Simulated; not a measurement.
Surface energy of the (111) surface of zinc-blende CdTe in its 1x1 cell (cut with top plane Cd, bottom plane Te), relaxed from an ideal cut (the real face may reconstruct), with unlike faces, outermost plane spacing 0.96 Å in the ideal cut, from a spin-polarised start, worked from total energies, which count from the potentials' own zero.

These are PBE (plane waves to 420 eV, PAW) values and carry that method's errors.

Slab: 8 atoms, Cd4Te4, 12.4 Å thick at the start; k 6x6x1, smearing 0.025 eV, dipole-corrected; all atoms relaxed; start symmetry kept, larger cells not searched; spin-polarised from one start with parallel moments (other orders not tried), no spin-orbit, no U. The slab shows no gap over 0.04 eV on its mesh. The starting moment vanished.

```tsv
quantity	value
slab, Cd4Te4	-60940.0270 eV
bulk cell, CdTe, on the slab's in-plane mesh	-15235.3357 eV
area of one face	18.977 Å²
```

What surface energy follows, as the mean over the slab's two faces?

the slab holds N = 4 bulk cells, so E(slab) − N·E(bulk) = 1.316 eV. Divided by 2A = 37.95 Å² this is 34.7 meV/Å², and with 1 eV/Å² = 16.02 J/m², γ = 0.56 J/m².
